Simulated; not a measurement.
ZrS2: response to strain

Base system: ZrS2 in the CdI2 type structure (space group P-3m1, No. 164; a = 3.635 Å, c = 5.720 Å; layered, stacked along the Cartesian z axis). Axes: x lies along a and z along c of the hexagonal cell.

Strains are applied to the cell and any free atomic positions relax; under biaxial strain the out-of-plane vector relaxes too.

Level of theory: Kohn–Sham DFT with the PBE-D3(BJ) functional, run with PAW and 420 eV plane waves, no spin-orbit coupling.

Notes on the quantities. energy relative to the base: free energy F.

| change | smallest direct gap | band gap | largest internal atomic displacement | energy relative to the base |
|---|---|---|---|---|
| base | 1.41 eV | 0.66 eV | – | 0 meV/atom |
| biaxial strain +0.50 %, plane normal [001], relaxed out of plane | 1.38 eV | 0.69 eV | – | – |
| isotropic strain +0.89 % | 1.42 eV | 0.78 eV | 0.026 Å | (withheld) |
| isotropic strain +1.10 % | 1.43 eV | 0.80 eV | (withheld) | +3.2 meV/atom |
| uniaxial strain ε_xx = −4.52 % | 1.04 eV | 0.30 eV | (withheld) | (withheld) |
| uniaxial strain ε_xx = +5.75 % | 1.11 eV | 0.81 eV | 0.053 Å | +28 meV/atom |

Task: Fill in the withheld entries from the trend.

Result: 
- isotropic strain +0.89 %, energy relative to the base: +2.1 meV/atom
- isotropic strain +1.10 %, largest internal atomic displacement: 0.032 Å
- uniaxial strain ε_xx = −4.52 %, largest internal atomic displacement: 0.043 Å
- uniaxial strain ε_xx = −4.52 %, energy relative to the base: +21 meV/atom

No phonon test of stability was made.
